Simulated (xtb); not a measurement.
xtb 6.7.1, GFN2-xTB: Ba(nacnac)2 (CC1=CC(C)=[N](C)->[Ba]2([N]1C)[N](C)C(C)=CC(C)=[N]->2C), 45 atoms. The geometry is a generated start, not checked to be a minimum at this level.

| Property | Result |
|---|---|
| method | GFN2-xTB |
| --acc | 1 (default) |
| --etemp (K) | 300 (default) |
| detailed input (--input) | none: ANC optimiser, Lindh (1995) Hessian, microcycle=20, maxdispl=1.0, hlow=0.01 (default) |
| basis functions | 108 |
| valence electrons | 104 |

The structure is relaxed from this start with --opt LEVEL for the levels crude, sloppy, loose, lax, normal, tight, vtight, extreme, once each. Up to the end of the extreme run atoms move by at most 0.27 Å along an axis.

Task: Which level is enough to come within 5 meV of the tightest end point?

Result: normal: 12 cycles against 44, ending 1.6 meV above.

```
level    cycles  energy above the extreme run (meV)  gradient norm (eV/Å)
-------  ------  ----------------------------------  --------------------
crude         1                                 8.1                  0.12
sloppy        1                                 8.1                  0.12
loose         1                                 8.1                  0.12
lax           1                                 8.1                  0.12
normal       12                                 1.6                 0.028
tight        22                                0.41                0.0060
vtight       44                          under 0.01                0.0018
extreme      44                                   —                0.0018
```
